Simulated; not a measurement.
**monolayer 1H WS2: the defect Cr on the W site (Cr_W)**

Computed with PBE, PAW (plane waves to 420 eV). Set-up: 48-site cell; 3×3×1 Γ-centred k-points; start: the W site; no spin–orbit coupling; no Hubbard U.

Neighbours after relaxation, in Å: of the Cr atom: S 2.34, S 2.34, S 2.34, S 2.34, S 2.34, S 2.34.

```
charge         moment (μB)  point group  largest move off a lattice site (Å)
------  ------------------  -----------  -----------------------------------
0       not spin-polarised          D3h                                 0.08
```

Point groups are those of the whole cell at tolerances of 0.03 and 0.1 Å ("near" where only the looser one holds); none is given for unsettled states.

All states together cost roughly 40 core-minutes.
